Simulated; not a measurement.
## A self-consistent single point of BiOF (P4mm, 6 atoms in the cell) with the unnamed code

Method: LDA (PW92), default PAW files made with PBE (plane waves; the unnamed code).

The input file:

Unnamed-code input:
```yaml
# BiOF
crystal:
  lattice:
    - [3.75468000, 0.00000000, 0.00000000]
    - [0.00000000, 3.75468000, 0.00000000]
    - [0.00000000, 0.00000000, 6.21253800]
  atoms:
    - { symbol: Bi, position: [0.00000000, 0.50000000, 0.79848800] }
    - { symbol: Bi, position: [0.50000000, 0.00000000, 0.20956000] }
    - { symbol: O, position: [0.00000000, 0.00000000, 0.00000000] }
    - { symbol: O, position: [0.50000000, 0.50000000, 0.00000000] }
    - { symbol: F, position: [0.50000000, 0.00000000, 0.65019000] }
    - { symbol: F, position: [0.00000000, 0.50000000, 0.34981000] }
basis:
  ecutwfc: 420.0 eV
kpoints:
  mp_grid:
    grid: [7, 7, 4]
hamiltonian:
  xc: lda
  pseudopotentials:
    kind: paw
scf:
  occupations:
    method: fixed
output:
  forces: true
  eigenvalues: true
  stress: true
```

Output, abridged:

```
WARN dft: RAYON_NUM_THREADS=1 ignored (pool sized by the plan → 1); use --threads N
Pseudopotentials: kind: paw
Pseudopotential: Bi, paw, valence charge 15
Pseudopotential: O, paw, valence charge 6
Pseudopotential: F, paw, valence charge 7
Crystal: 6 atoms, lattice volume = 87.582 Å³
Basis set: ecut = 420 eV, 1709 PW (Γ)
Bands: 34, of which v1, the nominal top of the filled ones, is band 28 counted from 1 (27 counted from 0)
Symmetry: 8 space group operations
Space group: P4mm (ITA 99), of the structure as read, at distance tolerance 4.4e-5 Å
k-points: 30 of 196 (time reversal used)
PAW frozen core: Bi, regenerated for the run's functional, and the local potential with it
PAW frozen core: O, regenerated for the run's functional, and the local potential with it
PAW frozen core: F, regenerated for the run's functional, and the local potential with it
Initial density: superposition of atomic densities (neutral atoms: chi_scale 0, normalization atom), corrected by the library's trained network
Initial wavefunctions: pseudopotential atomic-orbital guess
Eigensolver: davidson
Functional: x = slater, c = lda
SCF iter   1: F=—  HF=-26870.191209 eV  |F-HF|=—  |Δ(HF+E_count)|=         —  Δρ=2.02e-2  dr2=2.99e-1  ethr=1.77e-3  ⟨swp⟩=5.1  Hψ=3659  notcnv=0  defer=115
all-band conjugate gradients solve this SCF's bands
preconditioner: auto → Resta (q_TF=auto, 2.532 Å⁻¹)
SCF iter   2: F=—  HF=-26870.121030 eV  |F-HF|=—  |Δ(HF+E_count)|=   7.02e-2  Δρ=6.56e-3  dr2=1.56e-2  ethr=5.33e-4  ⟨swp⟩=2.0  Hψ=1731  notcnv=0  defer=112
SCF iter   3: F=—  HF=-26870.116588 eV  |F-HF|=—  |Δ(HF+E_count)|=   4.44e-3  Δρ=2.04e-3  dr2=2.12e-3  ethr=2.78e-5  ⟨swp⟩=2.0  Hψ=1573  notcnv=0  defer=120
SCF iter   4: F=—  HF=-26870.115933 eV  |F-HF|=—  |Δ(HF+E_count)|=   6.55e-4  Δρ=3.99e-4  dr2=1.10e-4  ethr=3.78e-6  ⟨swp⟩=2.6  Hψ=1764  notcnv=0  defer=120
SCF iter   5: F=—  HF=-26870.115937 eV  |F-HF|=—  |Δ(HF+E_count)|=   3.71e-6  Δρ=3.05e-4  dr2=6.79e-5  ethr=1.97e-7  ⟨swp⟩=2.0  Hψ=1513  notcnv=0  defer=49
SCF iter   6: F=—  HF=-26870.115916 eV  |F-HF|=—  |Δ(HF+E_count)|=   2.10e-5  Δρ=4.13e-5  dr2=1.23e-6  ethr=1.21e-7  ⟨swp⟩=2.0  Hψ=1306  notcnv=0  defer=47
SCF iter   7: F=—  HF=-26870.115916 eV  |F-HF|=—  |Δ(HF+E_count)|=   6.03e-7  Δρ=1.14e-5  dr2=1.27e-7  ethr=2.20e-9  ⟨swp⟩=2.0  Hψ=1458  notcnv=0  defer=47
SCF iter   8: F=-26870.115916 eV  HF=-26870.115916 eV  |F-HF|=1.38e-8  |Δ(HF+E_count)|=   2.86e-8  Δρ=5.82e-6  dr2=2.04e-8  ethr=1.79e-10  ⟨swp⟩=10.9  Hψ=4771  notcnv=0
SCF 1 converged in 8 iterations: F = -26870.115916 eV  dr2 = 2.04e-8
SCF converged after 8 iterations
Free energy (F): -26870.115916 eV
Harris-Foulkes:  -26870.115916 eV  (|F-HF|=1.38e-8)
Internal energy: -26870.115916 eV  (E = F + TS)
E sigma→0 (E₀):  -26870.115916 eV
Fermi energy:    8.357881 eV
--- Per-component energies (eV) ---
  E_band       = -200.957257
  E_kinetic    = 1361.029406
  E_local      = -4531.989200  (includes V_loc(G=0)·N_el)
  E_nonlocal   = 1387.975816
  E_hartree    = 1524.149458
  E_xc         = -603.882670
  E_vxc        = -679.811686  (∫ρ·V_xc dr)
  E_paw        = -21374.287103  (= ΣΔE_a)
  E_vpaw       = -786.470506  (= ΣTr[D̂ρ^β])
  E_aug_tail   = 0.008189  (compensation charges beyond the density's cutoff)
  E_ewald      = -4633.530389
  E_core_change = 0.410577  (= ΣΔE_core)
  E_smearing   = -0.000000  (= −TS)
  E_closure    = -0.000000  (closes the sum)
  Σ components = -26870.115916   (vs F -26870.115916, Δ=0.00e0)
--- Forces (eV/Å), atoms counted from 1 ---
  atom   1  Bi     0.00000000     0.00000000    -0.49683882
  atom   2  Bi    -0.00000000     0.00000000     0.04815726
  atom   3  O     -0.00000000     0.00000000     0.26326575
  atom   4  O      0.00000000     0.00000000     0.26326575
  atom   5  F      0.00000000     0.00000000     0.04126713
  atom   6  F     -0.00000000     0.00000000    -0.11910780
  max |Σ_I F_I| component: 9.27e-6 eV/Å
--- Stress (GPa, compression-positive) ---
       -4.902714       0.000000       0.000000
        0.000000      -4.902714       0.000000
        0.000000       0.000000      -4.576293
  P = ⅓ Tr σ = -4.7939 GPa (-47.939 kbar)
  The stress holds the Pulay correction. Without it, at fixed plane waves, as pw.x and ABINIT print it: P = -5.6128 GPa
--- Band table (eV; the first three rows and the last of 30) ---
  k-point 0: bands = ["-13.3611", "-13.1227", "-13.1001", "-13.0868", "-13.0868", "-13.0398", "-12.9606", "-12.9454", "-12.9454", "-12.9131", "-12.1889", "-11.7760", "-10.0479", "-7.0413", "-1.4581", "1.6560", "3.6522", "3.6522", "5.6069", "6.0320", [...]
  k-point 1: bands = ["-13.3606", "-13.1094", "-13.1006", "-13.0854", "-13.0854", "-13.0397", "-12.9690", "-12.9469", "-12.9469", "-12.9132", "-12.1517", "-11.8168", "-10.0634", "-7.0413", "-1.3775", "1.5837", "3.7050", "3.7050", "5.3791", "5.7489", [...]
  k-point 2: bands = ["-13.3601", "-13.1011", "-13.0935", "-13.0840", "-13.0840", "-13.0396", "-12.9802", "-12.9484", "-12.9484", "-12.9133", "-12.1005", "-11.8714", "-10.0788", "-7.0413", "-1.2931", "1.5093", "3.7637", "3.7637", "5.1929", "5.5748", [...]
  k-point 29: bands = ["-13.3297", "-13.3212", "-13.1838", "-13.0555", "-13.0490", "-13.0235", "-12.9784", "-12.9732", "-12.9348", "-12.9088", "-11.8248", "-11.7316", "-8.1505", "-7.9651", "-1.4685", "-1.2559", "3.3741", "3.4992", "5.1744", [...]
```

The run converged in 8 iterations.

The starting cell comes from a database of computed structures (which also holds hypothetical and non-ambient phases and stackings), without a prior relaxation at this level. Its lattice was rescaled by up to half a per cent. One atom was moved a little off its site on purpose. Spin-orbit coupling is off. With a pressure of about -5 GPa the cell is away from its equilibrium volume at this level. The unnamed code's pressure includes its estimate of the finite-basis (Pulay) stress. Without the estimate this run gives -5.61 GPa.
